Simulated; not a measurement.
Consider this model of molten Si$_{28}$O$_{28}$C$_{14}$. The frame is taken from the liquid, at a set temperature of 3300 K (mean kinetic temperature of the stretch 3122 K), run with the CHGNet potential and a short-range wall. O atoms were pushed apart under 1.9 Å during the dynamics, to hinder bonds among them. The volume is set by the preparation, not predicted. It is a model cell: composition and starting density were chosen by hand, and all elements were melted together. Levels lie close to the Fermi energy in this frame, and no moments were tried. The stretch lasted under a few ps.

```
CO2Si2
1.0
   10.28280     0.00000     0.00000
    0.00000    10.28280     0.00000
    0.00000     0.00000    10.28280
Si O C
28 28 14
Direct
  0.74119   0.39565   0.20760
  0.61289   0.18739   0.14227
  0.14344   0.99431   0.02057
  0.00499   0.19657   0.58204
  0.77399   0.29724   0.84726
  0.53273   0.72591   0.22945
  0.48524   0.52972   0.28406
  0.48934   0.78305   0.96291
  0.49590   0.09657   0.00629
  0.12783   0.28654   0.79232
  0.45460   0.02320   0.38191
  0.21809   0.37131   0.98082
  0.28380   0.20904   0.42708
  0.36042   0.32759   0.27978
  0.78414   0.83911   0.16655
  0.84725   0.49336   0.48739
  0.00932   0.75319   0.33990
  0.32454   0.99911   0.76569
  0.64456   0.34670   0.55364
  0.05071   0.55473   0.70072
  0.71328   0.68212   0.61636
  0.80732   0.98941   0.57633
  0.25227   0.61074   0.92813
  0.20415   0.55632   0.22725
  0.81128   0.97331   0.98407
  0.57590   0.98414   0.72650
  0.88581   0.05708   0.27773
  0.36043   0.90747   0.24994
  0.91300   0.68667   0.89423
  0.08660   0.44245   0.83444
  0.14014   0.67827   0.33223
  0.91266   0.74523   0.18273
  0.28187   0.08788   0.30955
  0.35031   0.61988   0.24678
  0.15948   0.21468   0.54070
  0.95109   0.92630   0.33048
  0.58689   0.38511   0.93948
  0.80460   0.13547   0.93862
  0.27037   0.02085   0.91861
  0.02588   0.46841   0.56759
  0.91439   0.09573   0.48971
  0.59249   0.76476   0.07836
  0.12734   0.24269   0.96419
  0.21972   0.66115   0.10093
  0.42334   0.99228   0.63401
  0.39427   0.68460   0.89609
  0.60643   0.82126   0.64340
  0.71779   0.57064   0.84915
  0.53247   0.08985   0.25246
  0.68935   0.29788   0.40912
  0.99143   0.92802   0.98849
  0.44860   0.19011   0.45612
  0.89375   0.90085   0.67874
  0.68477   0.77424   0.28023
  0.93212   0.21661   0.71107
  0.60739   0.47258   0.14518
  0.00580   0.28583   0.36048
  0.78929   0.36599   0.36410
  0.55982   0.95304   0.91320
  0.77448   0.06282   0.18027
  0.53242   0.28595   0.98874
  0.88146   0.27513   0.32690
  0.16492   0.39113   0.18466
  0.90476   0.66615   0.49977
  0.69600   0.11331   0.69222
  0.81700   0.63986   0.86460
  0.65281   0.51440   0.57884
  0.67346   0.23769   0.72956
  0.98452   0.75484   0.53218
  0.11971   0.30511   0.27335
```

Level of theory: PBE, scalar-relativistic without spin-orbit coupling (plane waves to 420 eV, PAW). Sampling: the zone centre alone; Fermi-Dirac width 0.1 eV; no spin polarisation. One k-point is coarse where levels lie close to the Fermi energy, as here: forces can move by some tenths of an eV/Å on a denser mesh.

Q: What static pressure (without the ions' kinetic part) does the frame have on this sampling and cutoff?

A: 2.36 GPa

Q: Predict the force on each atom.

A: 
| atom | Fx | Fy | Fz |
|---|---|---|---|
| Si1 | -2.49 | 0.56 | -6.99 |
| Si2 | 3.90 | -0.62 | 3.73 |
| Si3 | -1.93 | -0.43 | 1.11 |
| Si4 | 1.24 | -0.29 | -4.46 |
| Si5 | 2.63 | -0.49 | 3.95 |
| Si6 | 2.73 | 3.64 | 1.27 |
| Si7 | 1.15 | -2.52 | 0.29 |
| Si8 | 2.09 | 4.51 | -0.81 |
| Si9 | -2.27 | -0.98 | -2.73 |
| Si10 | -0.35 | -1.25 | 0.45 |
| Si11 | 2.91 | 5.65 | 2.23 |
| Si12 | 1.01 | 1.07 | 3.03 |
| Si13 | -1.72 | -1.35 | 0.93 |
| Si14 | 0.70 | 2.04 | -2.86 |
| Si15 | -0.51 | 0.23 | 1.06 |
| Si16 | 0.22 | 1.07 | 2.14 |
| Si17 | -4.43 | 3.56 | -0.49 |
| Si18 | -2.10 | -0.33 | -1.21 |
| Si19 | -1.25 | -0.29 | 3.60 |
| Si20 | 0.69 | 0.65 | 0.98 |
| Si21 | -1.58 | 0.82 | 0.66 |
| Si22 | 1.12 | 0.34 | 1.55 |
| Si23 | -1.64 | 0.64 | 2.32 |
| Si24 | -0.56 | 4.60 | -1.36 |
| Si25 | 1.68 | 2.71 | 0.32 |
| Si26 | -0.13 | -3.29 | -0.42 |
| Si27 | 6.08 | 1.94 | 7.07 |
| Si28 | -2.56 | -2.93 | -3.60 |
| O29 | 1.92 | 1.28 | 0.76 |
| O30 | -1.09 | -0.61 | -1.52 |
| O31 | 1.35 | -2.70 | -1.12 |
| O32 | 1.55 | -1.01 | 2.10 |
| O33 | -0.07 | -0.34 | 1.73 |
| O34 | 2.13 | -2.28 | 2.52 |
| O35 | 1.44 | -1.23 | -0.55 |
| O36 | 2.01 | -1.88 | 0.22 |
| O37 | -1.50 | -3.41 | 0.10 |
| O38 | -0.16 | -0.10 | -0.72 |
| O39 | -0.56 | -0.61 | 0.31 |
| O40 | -1.71 | -1.38 | -0.13 |
| O41 | -0.13 | -0.32 | 1.55 |
| O42 | -0.63 | -1.92 | -0.81 |
| O43 | -0.80 | -0.95 | -1.08 |
| O44 | -1.90 | -1.12 | -5.32 |
| O45 | 2.11 | 0.48 | 1.52 |
| O46 | 0.32 | -0.36 | -0.17 |
| O47 | 1.21 | 0.00 | 0.64 |
| O48 | 3.51 | 3.37 | 0.88 |
| O49 | -0.04 | -1.02 | 2.05 |
| O50 | -4.28 | -2.72 | 2.09 |
| O51 | 0.31 | 2.02 | -0.52 |
| O52 | -1.20 | -1.36 | 1.46 |
| O53 | -1.39 | 1.07 | -1.12 |
| O54 | -0.01 | 0.69 | 0.12 |
| O55 | 1.05 | 1.05 | 2.16 |
| O56 | 0.30 | 1.41 | 3.66 |
| C57 | 4.49 | 1.78 | -4.01 |
| C58 | 2.11 | 2.45 | 2.94 |
| C59 | -0.85 | -1.28 | -2.81 |
| C60 | -7.43 | -1.59 | -7.33 |
| C61 | 0.93 | 1.63 | -1.26 |
| C62 | 3.64 | -2.54 | -1.76 |
| C63 | 1.33 | 0.80 | -0.57 |
| C64 | -2.95 | -1.19 | -1.18 |
| C65 | -1.10 | -2.50 | -0.76 |
| C66 | -5.57 | -4.11 | -0.82 |
| C67 | 2.30 | 1.81 | -1.06 |
| C68 | -2.58 | -0.98 | -6.14 |
| C69 | 1.51 | 1.84 | -1.60 |
| C70 | -4.21 | -1.45 | 3.77 |
(forces in eV/Å)
